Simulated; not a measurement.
Input:

Host crystal: rock-salt TiN, a metal or without a clear band gap (PBE).

End structure of CO on the 1x1 (100) surface of rock-salt TiN (cut with top plane N + Ti), one in a 2x2 cell, started at the site 'bridge N-Ti (span 2.1 Å)':

```
CELL_PARAMETERS angstrom
      6.00603     0.00000     0.00000
      0.00000     6.00603     0.00000
      0.00000     0.00000    25.50000
ATOMIC_POSITIONS crystal
  N  0.00000 0.00000 0.37332
  N  0.00000 0.50000 0.37332
  N  0.50000 0.00000 0.37332
  N  0.50000 0.50000 0.37332
  Ti 0.25000 0.25000 0.37990
  Ti 0.25000 0.75000 0.37990
  Ti 0.75000 0.25000 0.37990
  Ti 0.75000 0.75000 0.37990
  N  0.25000 0.25000 0.45741
  N  0.25000 0.75000 0.45741
  N  0.75000 0.25000 0.45741
  N  0.75000 0.75000 0.45741
  Ti 0.00000 0.00000 0.45964
  Ti 0.00000 0.50000 0.45964
  Ti 0.50000 0.00000 0.45964
  Ti 0.50000 0.50000 0.45964
  N  0.00000 0.00000 0.54183
  N  0.00000 0.50001 0.54285
  N  0.50001 0.00000 0.54285
  N  0.50001 0.50001 0.54247
  Ti 0.24650 0.24650 0.54124
  Ti 0.24651 0.75351 0.54124
  Ti 0.75351 0.24651 0.54124
  Ti 0.75350 0.75350 0.54124
  N  0.25312 0.25312 0.62602
  N  0.25313 0.74689 0.62602
  N  0.74689 0.25313 0.62602
  N  0.74688 0.74688 0.62602
  Ti 0.00000 0.00000 0.62553
  Ti 0.00001 0.50002 0.62055
  Ti 0.50002 0.00001 0.62055
  Ti 0.50000 0.50000 0.61985
  C  0.00005 0.00005 0.70998
  O  0.00013 0.00013 0.75515
```

Set-up: 34 atoms, 6.5 Å thick at the start under the adsorbate (thin: gaps and levels are the slab's own); mesh 5x5x1; 0.1 eV smearing; dipole correction on; 16 atoms held, the rest relaxed; symmetry of the start imposed; no spin, no spin-orbit, no U, no dispersion correction. At the end it is bonded to Ti. In PBE it is, or lies within 0.03 eV of, the lowest of the starts that converged.

A negative adsorption energy means that the adsorbate is more stable on the surface than in its reference.

Question: Estimate the change of the step from the bottom to the top vacuum level, against the clean slab that PBE run with an electronic-structure code returns for this input.

Answer: 0.75 eV

Question: Predict the work function of the top face from PBE.

Answer: 3.63 eV

Question: Estimate the change of the work function that PBE returns for this input.

Answer: 0.81 eV

Question: Estimate the adsorption energy against CO(g) that PBE returns for this input.

Answer: -0.66 eV
